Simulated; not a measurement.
Consider the following.

```yaml
crystal:
  lattice:
    - [0.00000, 3.05484, 3.05484]
    - [3.05484, 0.00000, 3.05484]
    - [3.05484, 3.05484, 0.00000]
  atoms:
    - { symbol: As, position: [0.75000, 0.75000, 0.75000] }
    - { symbol: In, position: [0.00000, 0.00000, 0.00000] }
```

No spin polarisation.

Computed with r2SCAN, without spin-orbit coupling. Settings: 9×9×9 k-points, 0.05 eV Fermi–Dirac smearing.

Question: Estimate the width of the top valence band.

Answer: 2.80 eV.

Question: What is the computed space group?

Answer: F-43m (No. 216).

The levels and masses belong to the bands next to the band gap. Stability against distortions was not tested. The cell was made from AlAs by this change: Al → In.
